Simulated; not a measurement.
Antifluorite K₂O, treated with r²SCAN0 (plane waves, PAW).

Numerical settings: plane-wave cutoff 520 eV, 8×8×8 k mesh, Fermi–Dirac smearing 0.01 eV, scalar-relativistic PAW data made under PBE.

The cell has the measured lattice parameters. Conventional cell: a = 6.4401 Å, b = 6.4401 Å, c = 6.4401 Å, α = 90.00°, β = 90.00°, γ = 90.00°.

```xyz
3
Lattice="0.0000 3.2201 3.2201 3.2201 0.0000 3.2201 3.2201 3.2201 0.0000" Properties=species:S:1:pos:R:3 pbc="T T T"
K      1.6100     1.6100     1.6100
K      4.8301     4.8301     4.8301
O      0.0000     0.0000     0.0000
```

**Question.** List the 11 lowest band energies at Γ above −25 eV (eV, relative to the valence band maximum), grouping those that round alike.

**Answer.** At Γ: -16.40, -14.39 (×3), -13.70 (×3), -0.46 (×3), 3.92.

Note: cell and atoms aren't relaxed at this level (pressure -1.6 GPa).
